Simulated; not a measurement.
Effect of Li interstitial (started 2.63 Å from the nearest host atom) on K

The reference is a 12-atom supercell of K in the bcc (W type) structure (space group Im-3m, No. 229; a = 5.212 Å) at its relaxed geometry.

Now apply this change: one Li atom is added in an open site, starting 2.63 Å from the nearest host atom, atoms relaxed at fixed cell.

Computed with PBEsol (plane waves to 420 eV, PAW, no spin-orbit coupling). k-mesh 4×4×3 (Γ-centred); smearing 0.05 eV (Fermi–Dirac).

The pressure goes from zero to 0.2 GPa and the largest displacement of a host atom from its site in the perfect cell comes out as 1.57 Å. The final site of the added atom comes out as 7 K at 3.51–4.00 Å.

The cell is small, so the values are those of an ordered compound at a high defect concentration; dilute-limit values will differ. The Li atom started away from the symmetric interstitial sites and the cell was relaxed without symmetry (P1); the host atoms rearranged strongly, so this is not a lone interstitial in an intact bcc lattice. The defect cell is not spin-polarised.

The program is an electronic-structure code.
